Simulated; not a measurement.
# A constructed model of the (0001) surface of wurtzite CdSe, Cd-terminated, 2x2 Se adatom at T1 (bottom of the slab: 2 H on 4 bottom sites)

These are PBE (plane waves to 420 eV, PAW) values and carry that method's errors.

Slab: 35 atoms, 15.9 Å thick at the start with caps and adatoms; k 3x3x1, smearing 0.025 eV, dipole-corrected; 8 atoms held, the rest relaxed; held to the start's symmetry, so lower structures may exist; no spin (in PBE a spin-polarised start ends 0.02 eV a cell lower), no spin-orbit, no U. The slab shows no gap over 0.04 eV on its mesh. In PBE it lies 0.37 eV a 1x1 cell over the lowest computed structure of the same composition (2x2 Se adatom at H3).

- work function of the top face = 5.76 eV
- energy released by relaxation = 1.65 eV
- cost = very roughly 50 core-minutes
